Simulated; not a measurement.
Start of a relaxation of Al0.75Ga0.25N (wurtzite type, (10-10) cell of 16 atoms) strained to AlN (held in plane at the lattice of AlN; the alloy is one fixed pattern in a 16-atom cell, repeated, and so ordered):

```xyz
16
Lattice="6.2605 0.0000 0.0000 0.0000 5.0182 0.0000 0.0000 0.0000 5.4951" Properties=species:S:1:pos:R:3 pbc="T T T"
Al     0.0000     0.0000     0.0000
Al     3.1302     0.0000     0.0000
N      0.0000     1.8868     0.0000
N      3.1302     1.8868     0.0000
Ga     1.5651     2.5091     0.9158
Al     4.6953     2.5091     0.9158
N      1.5651     4.3959     0.9158
N      4.6953     4.3959     0.9158
Al     1.5651     0.0000     2.7475
Al     4.6953     0.0000     2.7475
N      1.5651     1.8868     2.7475
N      4.6953     1.8868     2.7475
Al     0.0000     2.5091     3.6634
Ga     3.1302     2.5091     3.6634
N      0.0000     4.3959     3.6634
N      3.1302     4.3959     3.6634
```

Level of theory: PBE (plane waves to 420 eV, PAW). No spin–orbit coupling. Its k-point mesh 5×6×6, Fermi–Dirac width 0.01 eV.

Held fixed: cell quantities a, b, angles; free forces relaxed under 0.015 eV/Å.

What does it relax into, and how much energy is released?

The energy falls by 0.236 eV, and the end has space group Pc, which the start had and the run cannot lower.

```xyz
16
Lattice="6.2605 0.0000 0.0000 0.0000 5.0182 0.0000 0.0000 0.0000 5.4874" Properties=species:S:1:pos:R:3 pbc="T T T"
Al    -0.0106    -0.0184    -0.0102
Al     3.1392    -0.0167     0.0064
N     -0.0430     1.8841    -0.0373
N      3.1687     1.8780     0.0246
Ga     1.5521     2.4978     0.9164
Al     4.7064     2.4955     0.9171
N      1.5607     4.4648     0.9203
N      4.6982     4.3985     0.9210
Al     1.5562    -0.0167     2.7501
Al     4.7060    -0.0184     2.7335
N      1.5266     1.8780     2.7683
N      4.7383     1.8841     2.7064
Al    -0.0110     2.4955     3.6608
Ga     3.1432     2.4978     3.6601
N     -0.0029     4.3985     3.6647
N      3.1347     4.4648     3.6640
```
